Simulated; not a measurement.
The first run of each system starts from parallel moments on all its atoms from V to Ni; any other order comes from its own run or couplings.

Ni: ordering temperature by several functionals

```yaml
crystal:
  lattice:
    - [0.00000, 1.73758, 1.73758]
    - [1.73758, 0.00000, 1.73758]
    - [1.73758, 1.73758, 0.00000]
  atoms:
    - { symbol: Ni, position: [0.00000, 0.00000, 0.00000] }
```

All levels run on one cell, taken as given; the pressures of the states tabled below differ: LDA -10, PBE 8, PBEsol -2 GPa.

All runs by the program (plane waves, PAW, no spin-orbit coupling). Each level starts from the same collinear signs and may move once to an order that its couplings favour. T is the Tyablikov value of a classical Heisenberg model on couplings at constrained moments; it is listed only where the order reached is stable and of the measured type (ferro-, ferri- or compensated antiferromagnetic; the pattern itself was not checked), and not for crystals whose measured order is non-collinear or of long period.

```json
[
 {"level": "LDA", "largest site moment (μB, in a sphere of 0.41 times the shortest bond)": "0.60", "state reached": "ferromagnetic, metal", "T (K)": "450", "rough cost of the first couplings against PBE (one kind of shared host)": "within a factor of 2"},
 {"level": "PBE", "largest site moment (μB, in a sphere of 0.41 times the shortest bond)": "0.63", "state reached": "ferromagnetic, metal", "T (K)": "___", "rough cost of the first couplings against PBE (one kind of shared host)": "1"},
 {"level": "PBEsol", "largest site moment (μB, in a sphere of 0.41 times the shortest bond)": "0.63", "state reached": "ferromagnetic, metal", "T (K)": "490", "rough cost of the first couplings against PBE (one kind of shared host)": "within a factor of 2"}
]
```

**Question.** Complete the blanks.

**Answer.** 
- PBE, T (K): 500

**Question.** How do these compare with the measured Curie temperature?

**Answer.** Measured: 628 K (measured; M. Pajda, J. Kudrnovský, I. Turek et al., Physical review. B, Condensed matter (2001), arXiv:cond-mat/0007441). LDA gives 0.72 times that; PBE gives 0.79 times that; PBEsol gives 0.77 times that. Classical moments lower the value against quantum spins, most for small spins.

The program is a quantum-chemistry and plane-wave code.
